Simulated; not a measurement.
We look at the energy of one form of PbI2 over another. The value is E(A) − E(B), in meV per atom.

A: PbI2 (P6₃mc), 6 atoms in the cell, k-point mesh 12×12×4 on the run's own vectors.
```
PbI2
1.0
    4.55394     0.00000     0.00000
   -2.27697     3.94382     0.00000
    0.00000     0.00000    14.02130
Pb I
2 4
Direct
  0.66667   0.33333   0.49998
  0.33333   0.66667   0.99998
  0.66667   0.33333   0.86501
  0.33333   0.66667   0.36501
  0.00000   0.00000   0.13501
  0.00000   0.00000   0.63501
```

B: PbI2 (CdI2 type, P-3m1), 3 atoms in the cell, k-point mesh 12×12×6 on the run's own vectors.
```
CELL_PARAMETERS angstrom
      4.55852     0.00000     0.00000
     -2.27926     3.94779     0.00000
      0.00000     0.00000     6.97276
ATOMIC_POSITIONS crystal
  Pb 0.00000 0.00000 0.00000
  I  0.66667 0.33333 0.72905
  I  0.33333 0.66667 0.27095
```

Computed with an electronic-structure code (plane waves, PAW), the program's default PAW set, cutoff 420 eV. The structures are at rest with PBE+D3(BJ); other levels are single points on them. HSE06 runs on coarser k-point meshes, mended by the PBE difference between the two meshes. Neutral cells; Fermi-Dirac smearing of at most 0.05 eV in the solids, energies taken to zero width. The lattices are those relaxed with PBE+D3(BJ), so at other levels the solids can be strained, which adds to the spread. A dispersion term (D3(BJ), or D4 for r2SCAN) was computed beside these levels and is taken off wherever the name lacks it. No zero-point or thermal terms. The structures are the rest points that the relaxations reached, not proven lowest. Spin-orbit coupling is left out.

Problem. Give the value at the level HSE06.

Solution. -1 meV/atom for A less B, too close to call.

Problem. What do the other levels give, and how wide is the spread?

Solution. 
| Method | value (meV/atom) | less HSE06 |
|---|---|---|
| PBE | -1 | 0 |

The levels shown span only 0 meV/atom, too little to tell them apart.

The program is a first-principles code.
